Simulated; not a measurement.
Start of a relaxation of rock-salt TiN (1 1 1) on Si0.875Ge0.125, ordered (1 1 1), B on 4 of 4 substrate sites at each interface (film strained to the substrate, started from cuts of the bulks and a machine-learned relaxation; slabs Ge4Si28B8 and N28Ti28, which can lie off the formulas), prepared with a machine-learned potential:

```
CELL_PARAMETERS angstrom
      7.77865     0.00000    -0.01633
     -3.88933     6.73651     0.00806
     -0.38016    -2.80709    24.66739
ATOMIC_POSITIONS crystal
  Ge 0.96933 0.02185 0.05577
  Si 0.42218 0.35799 0.06146
  B  0.22947 0.64442 0.03252
  B  0.79766 0.17234 0.03909
  Si 0.46672 0.94899 0.05647
  Si 0.92601 0.49341 0.05883
  B  0.68601 0.53524 0.03647
  B  0.27460 0.05857 0.03613
  Ge 0.67277 0.33893 0.18780
  Si 0.17419 0.84809 0.18637
  Si 0.99608 0.00155 0.15424
  Si 0.48836 0.48677 0.15517
  Si 0.16966 0.34474 0.18783
  Si 0.67093 0.83643 0.18504
  Si 0.49511 0.98559 0.15290
  Si 0.00055 0.50576 0.15391
  Ge 0.37966 0.73237 0.31698
  Si 0.87615 0.22952 0.31575
  Si 0.70151 0.38332 0.28513
  Si 0.19999 0.88644 0.28341
  Si 0.87555 0.72973 0.31571
  Si 0.37871 0.23145 0.31724
  Si 0.19983 0.38040 0.28416
  Si 0.70507 0.88470 0.28219
  Ge 0.07658 0.11389 0.44093
  Si 0.57389 0.61258 0.45238
  Si 0.41268 0.77465 0.41643
  Si 0.90082 0.27429 0.41202
  Si 0.58587 0.12246 0.44882
  Si 0.08099 0.62075 0.44233
  Si 0.89450 0.76198 0.41226
  Si 0.41305 0.27418 0.41474
  B  0.89139 0.54393 0.58165
  B  0.26584 0.03090 0.56169
  Si 0.09238 0.14959 0.53571
  Si 0.53098 0.65473 0.55217
  B  0.21747 0.48311 0.56349
  B  0.77024 0.98883 0.56486
  Si 0.60116 0.13729 0.54793
  Si 0.11990 0.68519 0.53543
  N  0.57544 0.58547 0.61534
  N  0.74735 0.34202 0.59846
  N  0.85392 0.01576 0.61758
  N  0.15754 0.44974 0.61689
  N  0.28255 0.13330 0.61319
  N  0.43544 0.87545 0.62658
  N  0.98665 0.71795 0.62097
  N  0.70021 0.10612 0.71601
  N  0.83831 0.81419 0.71728
  N  0.97762 0.52839 0.71641
  N  0.26886 0.96352 0.71612
  N  0.40694 0.66633 0.71659
  N  0.54853 0.38409 0.71674
  N  0.12049 0.24448 0.71387
  N  0.81728 0.61819 0.81860
  N  0.96155 0.33329 0.81837
  N  0.10266 0.04738 0.81815
  N  0.39125 0.47665 0.81874
  N  0.53168 0.19212 0.81824
  N  0.67420 0.90676 0.81785
  N  0.24781 0.76301 0.81844
  N  0.93797 0.13578 0.91927
  N  0.08143 0.85419 0.91881
  N  0.22961 0.56475 0.91957
  N  0.51396 0.99785 0.92061
  N  0.65429 0.70427 0.92340
  N  0.80073 0.42526 0.92389
  N  0.37839 0.28803 0.92360
  Ti 0.62972 0.83610 0.66511
  Ti 0.76491 0.55342 0.66678
  Ti 0.91843 0.27705 0.66281
  Ti 0.20879 0.70396 0.66482
  Ti 0.34858 0.40737 0.66221
  Ti 0.50046 0.13133 0.66260
  Ti 0.06112 0.98518 0.66527
  Ti 0.75519 0.35920 0.76701
  Ti 0.89918 0.07562 0.76638
  Ti 0.04323 0.78906 0.76692
  Ti 0.32520 0.21747 0.76647
  Ti 0.47050 0.93211 0.76630
  Ti 0.61162 0.64454 0.76741
  Ti 0.18359 0.50148 0.76629
  Ti 0.87525 0.87577 0.86799
  Ti 0.02083 0.59050 0.86810
  Ti 0.16884 0.30831 0.86819
  Ti 0.45152 0.73401 0.86850
  Ti 0.59615 0.44881 0.87141
  Ti 0.73502 0.16646 0.86900
  Ti 0.31106 0.02617 0.86844
  Ti 0.00517 0.39139 0.96736
  Ti 0.15043 0.11681 0.96463
  Ti 0.28071 0.82582 0.96397
  Ti 0.58102 0.24930 0.97980
  Ti 0.71140 0.96230 0.96638
  Ti 0.86420 0.68396 0.97103
  Ti 0.43666 0.54604 0.97588
```

Computed with PBE (plane waves to 420 eV, PAW). Spin–orbit coupling is left out; the runs are not spin-polarised. Its k-point mesh 4×4×1, Fermi–Dirac width 0.05 eV.

Held fixed: cell quantities a, b, gamma; free forces relaxed under 0.04 eV/Å.

What does it relax into, and how much energy is released?

The energy falls by 4.948 eV, and the end has space group P1.

```
CELL_PARAMETERS angstrom
      7.77856    -0.00013    -0.04093
     -3.88953     6.73623    -0.04797
     -0.45885    -3.05712    24.30895
ATOMIC_POSITIONS crystal
  Ge 0.87332 0.88334 0.05945
  Si 0.39702 0.37288 0.05650
  B  0.12722 0.87346 0.03484
  B  0.82893 0.22820 0.03368
  Si 0.56402 0.01870 0.05745
  Si 0.90765 0.51593 0.05987
  B  0.67537 0.55511 0.03633
  B  0.34616 0.08037 0.03756
  Ge 0.64609 0.35265 0.18541
  Si 0.16216 0.87004 0.18793
  Si 0.95588 0.99363 0.15773
  Si 0.44644 0.48233 0.15231
  Si 0.12952 0.34825 0.18489
  Si 0.63289 0.83205 0.18832
  Si 0.48748 0.00227 0.15178
  Si 0.97530 0.52699 0.15509
  Ge 0.34596 0.74550 0.32116
  Si 0.84522 0.24294 0.31442
  Si 0.67358 0.39658 0.28300
  Si 0.17679 0.90892 0.28750
  Si 0.84463 0.73930 0.31702
  Si 0.35996 0.25887 0.31832
  Si 0.16775 0.39305 0.28374
  Si 0.66944 0.89067 0.28586
  Ge 0.05899 0.13127 0.43076
  Si 0.55156 0.65370 0.46168
  Si 0.37796 0.79948 0.42209
  Si 0.88111 0.29617 0.41116
  Si 0.57508 0.15434 0.45011
  Si 0.04356 0.63912 0.44878
  Si 0.85814 0.77652 0.41478
  Si 0.40408 0.31244 0.41664
  B  0.96546 0.45633 0.59381
  B  0.29970 0.05637 0.55961
  Si 0.09849 0.14685 0.52513
  Si 0.45342 0.64531 0.56403
  B  0.15435 0.42815 0.55706
  B  0.83371 0.01974 0.56123
  Si 0.60115 0.11484 0.54538
  Si 0.13304 0.74004 0.54560
  N  0.56245 0.56431 0.61368
  N  0.75337 0.29948 0.60534
  N  0.85433 0.98949 0.61589
  N  0.13775 0.42708 0.61866
  N  0.28732 0.12234 0.61765
  N  0.43849 0.83164 0.61539
  N  0.00910 0.67661 0.60747
  N  0.70198 0.08657 0.71583
  N  0.84710 0.79596 0.71432
  N  0.98693 0.51410 0.71484
  N  0.27976 0.94677 0.71514
  N  0.41641 0.65424 0.71668
  N  0.56219 0.37121 0.71292
  N  0.13144 0.22499 0.71477
  N  0.83267 0.61120 0.81757
  N  0.97398 0.32547 0.81793
  N  0.11936 0.04155 0.81773
  N  0.40448 0.46817 0.81822
  N  0.54627 0.18465 0.81780
  N  0.68860 0.89671 0.81817
  N  0.26036 0.75458 0.81774
  N  0.95837 0.13644 0.92000
  N  0.10317 0.85441 0.91724
  N  0.24629 0.56800 0.92261
  N  0.53098 0.99840 0.92073
  N  0.67442 0.70815 0.91974
  N  0.81650 0.42004 0.92076
  N  0.38965 0.28182 0.92174
  Ti 0.64111 0.82335 0.66760
  Ti 0.76617 0.53725 0.65950
  Ti 0.92677 0.24999 0.66744
  Ti 0.22251 0.69014 0.66891
  Ti 0.35056 0.38501 0.66363
  Ti 0.49750 0.10033 0.66149
  Ti 0.06524 0.96348 0.66438
  Ti 0.76692 0.34820 0.76550
  Ti 0.91150 0.06045 0.76534
  Ti 0.05133 0.77439 0.76512
  Ti 0.33974 0.20476 0.76355
  Ti 0.48482 0.92293 0.76731
  Ti 0.62653 0.63565 0.76516
  Ti 0.19639 0.48824 0.76670
  Ti 0.89324 0.87400 0.86914
  Ti 0.04432 0.59153 0.86973
  Ti 0.17971 0.30490 0.87042
  Ti 0.46351 0.72874 0.86995
  Ti 0.61053 0.44534 0.86921
  Ti 0.75457 0.16144 0.86984
  Ti 0.32780 0.02084 0.86899
  Ti 0.01810 0.39137 0.96902
  Ti 0.16302 0.10736 0.96869
  Ti 0.30371 0.83245 0.96753
  Ti 0.59339 0.25848 0.97695
  Ti 0.73838 0.97716 0.96789
  Ti 0.87825 0.68182 0.96847
  Ti 0.45740 0.54418 0.96798
```
